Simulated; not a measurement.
# Competing hops of O vacancy in rhombohedral LaAlO3, charge state +2

Consider O vacancy in rhombohedral LaAlO3, charge state +2. Computed with PBE, PAW (plane waves to 420 eV).

Cell of 120 host sites held at the relaxed PBE lattice; the Γ point alone; Fermi-Dirac width 0.01 eV, spin-restricted; finite-size errors left in. Static, classical nuclei. Spin-orbit coupling is left out. The charge state is imposed; whether it is stable for some Fermi level was not computed. Forms of the defect that were not tried may lie lower.

Barriers: single points on a 2×2×2 k-point mesh shifted by half a step along c at the bands' geometries (they differ from the bands' own by up to 0.06 eV, and are uncertain by about as much).

```
Route                                      Start site over the lowest site run (eV)  Hop (Å)  Forward barrier (eV)  Backward barrier (eV)   Neighbours at the start  Neighbours at the saddle  Saddle order  Forward, on the band's own sampling (eV)
-----------------------------------------  ----------------------------------------  -------  --------------------  ---------------------  ------------------------  ------------------------  ------------  ----------------------------------------
a nearby O atom hops onto the vacant site                                      0.00     2.32                  0.50                   0.50  Al at 1.88, Al at 2.00 Å  Al at 1.76; La at 2.27 Å  inconclusive                                      0.44
a nearby O atom hops onto the vacant site                                      0.00     2.53                  0.60                   0.60  Al at 1.89, Al at 1.98 Å              Al at 1.75 Å  inconclusive                                      0.56
```

Paths come from climbing-image nudged elastic band runs. Of the routes that converged and passed our checks, the lowest saddle point lies 0.50 eV above the lowest of the sites run (a nearby O atom hops onto the vacant site); other sites, such as split forms, and other routes may lie lower.
